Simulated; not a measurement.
WSe2 on PtSe2 (PtSe2 octahedral (1T); WSe2 trigonal-prismatic (1H); layers strained to one cell), space group P3.

```yaml
crystal:
  lattice:
    - [9.80709, 0.00000, 0.00000]
    - [-4.90355, 8.49319, 0.00000]
    - [0.00000, 0.00000, 27.18000]
  atoms:
    - { symbol: Se, position: [0.33333, 0.66667, 0.32974] }
    - { symbol: Se, position: [0.18864, 0.95170, 0.32981] }
    - { symbol: Se, position: [0.47606, 0.38140, 0.32895] }
    - { symbol: Se, position: [0.76306, 0.81136, 0.32981] }
    - { symbol: Se, position: [0.61860, 0.09466, 0.32895] }
    - { symbol: Se, position: [0.90534, 0.52394, 0.32895] }
    - { symbol: Se, position: [0.04830, 0.23694, 0.32981] }
    - { symbol: Pt, position: [0.14213, 0.71375, 0.37841] }
    - { symbol: Pt, position: [0.00000, 0.00000, 0.37926] }
    - { symbol: Pt, position: [0.28625, 0.42838, 0.37841] }
    - { symbol: Pt, position: [0.57162, 0.85787, 0.37841] }
    - { symbol: Pt, position: [0.42844, 0.14312, 0.37770] }
    - { symbol: Pt, position: [0.71467, 0.57156, 0.37770] }
    - { symbol: Pt, position: [0.85688, 0.28533, 0.37770] }
    - { symbol: Se, position: [0.37986, 0.90605, 0.42632] }
    - { symbol: Se, position: [0.24026, 0.19071, 0.42718] }
    - { symbol: Se, position: [0.52619, 0.62014, 0.42632] }
    - { symbol: Se, position: [0.80929, 0.04955, 0.42718] }
    - { symbol: Se, position: [0.66667, 0.33333, 0.42640] }
    - { symbol: Se, position: [0.95045, 0.75974, 0.42718] }
    - { symbol: Se, position: [0.09395, 0.47381, 0.42632] }
    - { symbol: Se, position: [0.77720, 0.88727, 0.54562] }
    - { symbol: Se, position: [0.77802, 0.22241, 0.54538] }
    - { symbol: Se, position: [0.77759, 0.55561, 0.54538] }
    - { symbol: Se, position: [0.11273, 0.88993, 0.54562] }
    - { symbol: Se, position: [0.11007, 0.22280, 0.54562] }
    - { symbol: Se, position: [0.11186, 0.55767, 0.54646] }
    - { symbol: Se, position: [0.44581, 0.88814, 0.54646] }
    - { symbol: Se, position: [0.44439, 0.22198, 0.54538] }
    - { symbol: Se, position: [0.44233, 0.55419, 0.54646] }
    - { symbol: W, position: [0.88948, 0.77782, 0.60775] }
    - { symbol: W, position: [0.88834, 0.11052, 0.60775] }
    - { symbol: W, position: [0.88863, 0.44470, 0.60783] }
    - { symbol: W, position: [0.22305, 0.77897, 0.60838] }
    - { symbol: W, position: [0.22218, 0.11166, 0.60775] }
    - { symbol: W, position: [0.22103, 0.44408, 0.60838] }
    - { symbol: W, position: [0.55592, 0.77695, 0.60838] }
    - { symbol: W, position: [0.55607, 0.11137, 0.60783] }
    - { symbol: W, position: [0.55530, 0.44393, 0.60783] }
    - { symbol: Se, position: [0.77859, 0.88866, 0.67016] }
    - { symbol: Se, position: [0.77795, 0.22231, 0.66999] }
    - { symbol: Se, position: [0.77769, 0.55564, 0.66999] }
    - { symbol: Se, position: [0.11134, 0.88993, 0.67016] }
    - { symbol: Se, position: [0.11007, 0.22141, 0.67016] }
    - { symbol: Se, position: [0.11042, 0.55603, 0.67043] }
    - { symbol: Se, position: [0.44561, 0.88958, 0.67043] }
    - { symbol: Se, position: [0.44436, 0.22205, 0.66999] }
    - { symbol: Se, position: [0.44397, 0.55439, 0.67043] }
```

Calculation: PBE+D3(BJ) (plane waves to 420 eV, PAW). No spin–orbit coupling; with elements this heavy it can move edges by tenths of an eV. Its k-point mesh 4×4×1, Fermi–Dirac width 0.01 eV. A dipole correction is on.

List the levels next to the gap at Γ of this cell's own (folded) zone, from the top of the valence band (the table ends after a fixed count of bands, which can cut a degenerate set).


```json
[
 {"band": "v4", "E − E_v (eV)": "-0.499"},
 {"band": "v3", "E − E_v (eV)": "-0.160"},
 {"band": "v2", "E − E_v (eV)": "-0.001"},
 {"band": "v1", "E − E_v (eV)": "0.000"},
 {"band": "c1", "E − E_v (eV)": "1.187"},
 {"band": "c2", "E − E_v (eV)": "1.187"},
 {"band": "c3", "E − E_v (eV)": "1.193"},
 {"band": "c4", "E − E_v (eV)": "1.219"}
]
```
